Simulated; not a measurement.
zinc-blende GaAs: the defect Te on the As site (broken-bond start)

Computed with PBE, PAW (plane waves to 420 eV). A supercell of 64 sites (2×2×2 repeats of a cell of 8 atoms) was used; the energies come from a 2×2×2 shifted sampling of its zone. Sites at the start: the As site; started 0.95 Å off site, one bond broken. Charged cells carry a point-charge image correction with potential alignment at far atoms. Dielectric constants: PBE linear response of the host. Host gap at this level: 0.16 eV. Finite-size and sampling errors can reach tenths of an eV here. PBE closes or nearly closes this host's gap, so even the neutral cell can hold carriers in host bands. Spin–orbit coupling is left out, which matters for these heavy elements. Each state is the lowest found from its start.

Formation energies E_f are given with the Fermi level at the valence-band maximum. Chemical conditions: As-rich (Δμ(As) = 0.00 eV, Δμ(Te) = -0.026 eV, bounded by Te3As2 (C2/m); gallium tellurides, which bind Te more strongly, weren't counted: they would lower Δμ(Te) and raise E_f). Reference phases: As: rhombohedral As, Te: trigonal Te.

Charges with a result: +1, 0, −1. Others weren't obtained, and one of them could lie lower, also by skipping a charge.

```csv
charge,moment (μB),largest move off a lattice site (Å),image correction with alignment (eV),"E_f, As-rich (eV)"
+1,not spin-polarised,0.22,0.18,-0.02
0*,quenched,0.22,–,–
−1*,not spin-polarised,0.23,–,–
```

* At this level the carrier isn't localised at the defect: at charge 0 electrons occupy the conduction band; at charge −1 electrons occupy the conduction band. Such a state is shallow or no state of the defect, and this cell gives it no level.

Starting moments that weren't kept: charge 0 began with 1 μB and ended with 0.0.

No other site or start that was run ended lower by more than 0.1 eV.
